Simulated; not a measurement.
The parent structure is BaSnO₃ in the cubic perovskite structure (space group Pm-3m, No. 221; a = 4.176 Å).

(Cell as relaxed with PBE.)

Levels (PAW): PBE (420 eV, no spin-orbit coupling); r2SCAN (500 eV, without spin-orbit coupling).

Each level relaxes its own structure.

```
base                      PBE    r2SCAN
-------------------  --------  --------
volume per atom      14.57 Å³  14.10 Å³
lattice parameter a   4.176 Å   4.131 Å
band gap              0.48 eV   1.56 eV
```

Perturbation: a hydrostatic pressure of 30 GPa.

```tsv
quantity	PBE	r2SCAN
shift of the gap caused by the change	+2.02 eV	+1.95 eV
smallest direct gap	2.91 eV	3.91 eV
shortest interatomic distance	1.984 Å	1.973 Å
```

PBE's shift of the gap caused by the change lies 0.07 eV above r2SCAN's; PBE's smallest direct gap lies 1.00 eV below r2SCAN's; PBE's shortest interatomic distance lies 0.011 Å above r2SCAN's (0.5 %). Neither level is exact; r2SCAN is the comparison here, not a measurement.

Load acts through the strain it causes; cell and atoms are relaxed under it. Whether these cells are dynamically stable was not tested. No other phases were tried under pressure.
